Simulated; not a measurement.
## Response to strain in PbO2

The reference is PbO2 in the rutile structure (space group P4_2/mnm, No. 136; a = 4.9983 Å, c = 3.4115 Å). Axes: x, y, z lie along a, b, c of the conventional cell.

Strains are applied to the cell and any free atomic positions relax.

All numbers come from PBEsol/PAW, no spin-orbit coupling.

Notes on the quantities. energy relative to the base: free energy F; pressure: mean of the normal stresses, compression positive.

```csv
case,volume per atom,energy relative to the base,pressure
base,14.20 Å³,0 meV/atom,0.0 GPa
uniaxial strain ε_zz = +0.60 %,14.29 Å³,+0.4 meV/atom,-1.0 GPa
uniaxial strain ε_zz = +1.20 %,14.38 Å³,…,…
uniaxial strain ε_zz = +1.80 %,14.46 Å³,+3.6 meV/atom,-2.8 GPa
uniaxial strain ε_zz = +2.40 %,14.55 Å³,+6.3 meV/atom,-3.7 GPa
uniaxial strain ε_zz = +3.00 %,14.63 Å³,+9.7 meV/atom,-4.5 GPa
```

Problem. Complete the table.

Solution. 
- uniaxial strain ε_zz = +1.20 %, energy relative to the base: +1.6 meV/atom
- uniaxial strain ε_zz = +1.20 %, pressure: -1.9 GPa

Whether these cells are dynamically stable was not tested. The final runs are not spin-polarised.
